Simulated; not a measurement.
Consider a (110) superlattice of 7 layers of HgS and 7 of HgSe (both in the zinc blende type), in-plane lattice that of HgS; the cell holds Hg14S7Se7 (HgS held in this type, which need not be the stable form). Offsets are the edge of HgSe less that of HgS.

Levels used, each named beside its values: PBE (plane waves to 420 eV, PAW); HSE06 (plane waves to 420 eV, PAW); HSE06 with spin-orbit coupling (plane waves to 420 eV, PAW). Geometries and values that name no level are of the first. Values not marked SOC have no spin–orbit coupling. Its k-point mesh 7×5×1, Fermi–Dirac width 0.01 eV. HSE06 ran on meshes of its own (4×3×1, 5×4×5, 4×3×4); its edges and gaps are taken over the mesh and over extra points off it, mostly where PBE has its edges.

Problem. Predict its period, gap and band alignment.

Solution. The period is 30.98 Å, the in-plane lattice vector is 4.237 Å and the strain of bulk HgSe held on this lattice, in plane and along the normal is -4.28 and -4.32 %, then +4.25 %. The PBE gap of the superlattice over the mesh and listed points off it comes out as under 0.05 eV. The HSE06 gap of the superlattice over the mesh and listed points off it is under 0.05 eV and the HSE06+SOC gap of the superlattice over the mesh and listed points off it comes out as under 0.05 eV. The valence offset with the HSE06 line-up comes out as +0.29 eV, the valence offset (HSE06+SOC) is +0.38 eV and the conduction offset (HSE06+SOC) is +0.16 eV. The alignment (HSE06+SOC) comes out as type III (broken gap).
